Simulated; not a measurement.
Levels about the gap of amorphous Si$_{24}$O$_{18}$C$_{12}$N$_{12}$H$_{6}$ (72 atoms in a cell of 945 Å³, 2.25 g/cm³; zone centre alone, so wide bands show as single levels with stretches between that a denser mesh fills), at the geometry that PBE relaxed, where it gives -0.8 GPa on a denser mesh. Exact exchange is cut at the faces of this small cell, which leaves a finite-size error. The participation number counts the atoms over which a state spreads; weights are charges in smoothed Voronoi cells. The levels come from a single point, so bond lengths are those of that geometry. Method of the levels: HSE06, scalar-relativistic without spin-orbit coupling. Sampling: the zone centre alone; Fermi-Dirac width 0.01 eV; collinear spin, started from moments on atoms (the moments died out).

It comes from a melt-quench run on a machine-learned potential (CHGNet), relaxed afterwards by DFT. O and N atoms were pushed apart under 1.9 Å during the dynamics, to hinder bonds among them. The hot cell started wider than the set density and was brought back towards it in steps. It is the lowest in DFT energy of 2 quenches. It is a model cell: composition and starting density were chosen by hand, and all elements were melted together. No dispersion term was used. Its density started from a set value of 2.25 and ended at 2.25 g/cm³. Cooling (nominally 470 K/ps over its main leg) ran many orders faster than in experiment, which tends to leave more defects and strain. One small periodic cell is one sample of the glass; other quenches scatter about these values. The volume was held where the preparation left it, at a PBE pressure of -0.8 GPa (tension). Stress components on the final sampling reach 3.6 GPa. On a 2×2×2 Γ-centred mesh force components of up to 0.15 eV/Å stay, since the relaxation ran on the zone centre alone.

```
E - E(highest filled), eV  filling  spin  participation number        largest on  weight C  weight Si  weight N  weight O
-------------------------  -------  ----  --------------------  ----------------  --------  ---------  --------  --------
-1.19                       filled    dn                  19.8   C, 4 neighbours      0.42       0.33      0.12      0.12
-1.19                       filled    up                  15.6  Si, 3 neighbours      0.34       0.45      0.12      0.08
-1.19                       filled    dn                  15.5  Si, 3 neighbours      0.33       0.45      0.12      0.08
-0.85                       filled    up                   8.9  Si, 3 neighbours      0.23       0.56      0.09      0.10
-0.85                       filled    dn                   8.9  Si, 3 neighbours      0.23       0.56      0.09      0.10
0.00                        filled    up                   5.5   C, 3 neighbours      0.59       0.26      0.07      0.07
0.00                        filled    dn                   5.5   C, 3 neighbours      0.59       0.26      0.07      0.07
1.45                         empty    dn                  10.5  Si, 3 neighbours      0.15       0.52      0.18      0.10
1.45                         empty    up                  10.5  Si, 3 neighbours      0.15       0.52      0.18      0.10
1.80                         empty    dn                  14.2   C, 3 neighbours      0.36       0.35      0.13      0.09
1.80                         empty    up                  14.2   C, 3 neighbours      0.36       0.35      0.13      0.09
2.04                         empty    dn                  13.1   C, 3 neighbours      0.27       0.35      0.27      0.09
2.04                         empty    up                  13.2   C, 3 neighbours      0.27       0.35      0.27      0.09
2.23                         empty    up                  11.0  Si, 3 neighbours      0.23       0.45      0.13      0.15
```

Most localised among these is the filled level at -0.00 eV, on a C atom, which has 3 neighbours (C 1.52 Å, Si 1.79 Å, Si 1.80 Å).
